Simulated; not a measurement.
**Effect of x(Bi) = 0.5, 4 atoms, Imm2 on TaAs**

Take TaAs (space group I4_1md, No. 109; a = 3.463 Å, c = 11.733 Å) as the base.

The other end (x = 1) is TaBi (space group I4_1md, No. 109; a hypothetical phase, not in the database extracts checked): 23.23 Å³/atom, gap zero; this end may not be an ambient phase.

Now apply this change: Bi replaces 50.0 % of the As, ordered in a cell of 4 atoms (starting symmetry Imm2) and fully relaxed.

Method: PBE, no spin-orbit coupling. Settings: 18×18×18 k-points, 0.05 eV Fermi–Dirac smearing, for the changed cell.

Density: 13.11 g/cm³ (base 12.08 g/cm³)
Shortest interatomic distance: 2.610 Å (base 2.622 Å)
Band gap: zero (base zero)
Mixing energy: +0.05 eV/atom (to 0.01 eV only: unlike meshes or grids) (against an end that may be hypothetical)
Deviation of the volume from the linear (Vegard-type) interpolation: +0.2 %
Mean first-shell distances: As–Ta 2.662 Å (shortest in the end compound 2.622 Å), Bi–Ta 2.878 Å (shortest in the end compound 2.882 Å)

Final structure:

```xyz
4
Lattice="-1.8065 1.8245 6.2063 1.8065 -1.8245 6.2063 1.8065 1.8245 -6.2063" Properties=species:S:1:pos:R:3 pbc="T T T"
Ta     0.0000     0.0000     0.2180
Ta     1.8065     0.0000     2.8800
Bi     0.0000     0.0000     5.1453
As     0.0000     1.8245     2.0840
```

These are small ordered cells, not random alloys; other orderings at the same x differ. With Bi and Ta present, leaving out spin-orbit coupling can change the band edges. No phonon test of stability was made. All final runs are without spin polarisation. The zero or small gap of TaAs can change with the level of theory.
